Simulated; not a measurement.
A structure of (Ga,In)2O3 alloy cell Ga5In3O12 (beta-gallia start) off equilibrium:

```xyz
40
Lattice="0.0029 -6.4420 -0.0002 12.5043 -0.0057 -2.9798 -0.0072 0.0002 6.1156" Properties=species:S:1:pos:R:3 pbc="T T T"
Ga     1.2001     0.0498     4.5811
Ga     1.2104    -3.2709     4.5756
Ga     7.2633    -1.5664     3.1128
In     7.3137    -4.8460     3.1019
In    11.3530     0.0492    -1.4619
In    11.4240    -3.3122    -1.5129
Ga     5.0809    -1.5838     0.0446
Ga     5.0293    -4.8449     0.0287
Ga     8.0956     0.0023     0.0071
In     8.1214    -3.2074    -0.0174
In     2.0790    -1.6140     1.4359
Ga     2.1318    -4.8432     1.3719
Ga     4.2451    -0.0106     3.2660
Ga     4.2732    -3.1774     3.2748
In    10.5596    -1.6221     1.6631
Ga    10.5284    -4.8604     1.5991
O      2.1057     0.0962     0.0986
O      2.0843    -3.3325     0.1106
O      8.1978    -1.4897    -1.3562
O      8.2987    -4.9567    -1.2367
O     10.4109     0.1253     2.8675
O     10.3462    -3.3814     2.8719
O      4.1948    -1.5956     4.4864
O      4.3269    -4.8205     4.3992
O      2.2713     0.0657     3.0015
O      2.2826    -3.2842     3.0031
O      8.2604    -1.5207     1.4620
O      8.3961    -4.9263     1.3586
O     10.2492     0.0569     0.2670
O     10.3500    -3.3195     0.2674
O      4.1904    -1.6156     1.7411
O      4.0785    -4.8501     1.6591
O      6.0923     0.0173     0.0604
O      5.9888    -3.2249     0.0634
O     12.5053    -1.6169    -1.3727
O     12.7383    -4.8705    -1.3443
O      6.1455    -0.0978     3.0339
O      6.2108    -3.0990     3.0625
O      0.2581    -1.6118     4.5741
O      0.0951    -4.8295     4.5622
```

Calculation: PBE (plane waves to 420 eV, PAW). No spin–orbit coupling. Its k-point mesh 4×2×4, Fermi–Dirac width 0.01 eV.

### Question
What forces act on the atoms (eV/Å, in the order given), and what is the pressure?

### Answer
```csv
atom,Fx,Fy,Fz
Ga1,-0.118,-0.030,-0.032
Ga2,-0.132,0.037,-0.057
Ga3,-0.153,0.068,-0.029
In4,-0.148,-0.082,0.055
In5,0.234,0.052,0.033
In6,0.199,-0.103,0.045
Ga7,0.020,-0.040,0.097
Ga8,0.107,0.019,-0.053
Ga9,0.080,0.116,-0.013
In10,0.048,-0.084,-0.015
In11,-0.079,0.001,-0.028
Ga12,-0.040,-0.001,0.081
Ga13,-0.093,0.033,-0.097
Ga14,-0.106,-0.030,-0.065
In15,0.000,0.077,-0.035
Ga16,-0.079,0.004,0.001
O17,0.191,-0.013,0.111
O18,0.150,0.030,0.109
O19,0.118,-0.048,0.073
O20,0.039,0.060,-0.093
O21,-0.035,-0.101,0.001
O22,-0.095,0.111,0.099
O23,-0.064,0.022,0.052
O24,-0.030,-0.028,-0.093
O25,0.103,-0.053,-0.030
O26,0.166,0.042,-0.047
O27,0.036,-0.035,0.034
O28,-0.021,0.036,0.111
O29,-0.052,-0.107,-0.127
O30,-0.069,0.048,-0.149
O31,-0.128,0.035,-0.056
O32,-0.078,0.001,0.079
O33,0.051,0.000,0.033
O34,0.053,-0.033,0.015
O35,-0.185,0.032,0.024
O36,-0.307,0.016,0.130
O37,0.181,0.131,-0.043
O38,0.247,-0.117,0.003
O39,0.015,-0.031,0.006
O40,-0.028,-0.035,-0.127
```

Pressure: -0.26 GPa.
